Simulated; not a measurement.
## How the cohesive energy of LiNbO3 (R-3c, No. 167; start COD 2101178; high-temperature phase) moves with the method

No measured value is used here. The free Nb atom was run with 5 unpaired electrons in LDA and PBEsol, as in its real ground state, but with 3 in r²SCAN, so part of r²SCAN's shift comes from the atom's state.

| level (code) | value (eV/atom) | cell (Å³/atom) |
|---|---|---|
| LDA | 7.21 | 10.27 |
| PBEsol | 6.51 | 10.58 |
| r²SCAN | (withheld) | 10.62 |

**Question.** Complete the blanks.

**Answer.** 
- r²SCAN, value (eV/atom): 6.07

LDA, PBEsol, r²SCAN: the relaxation could not lower the start's symmetry, so the cell can be a saddle point above a distorted one. PBEsol: the free atom's electronic state is in doubt. Each level is taken at its own relaxed cell. Cutoffs differ between the levels. The program's density-functional and Hartree–Fock values are scalar-relativistic unless marked +SOC, with PAW data made under PBE.
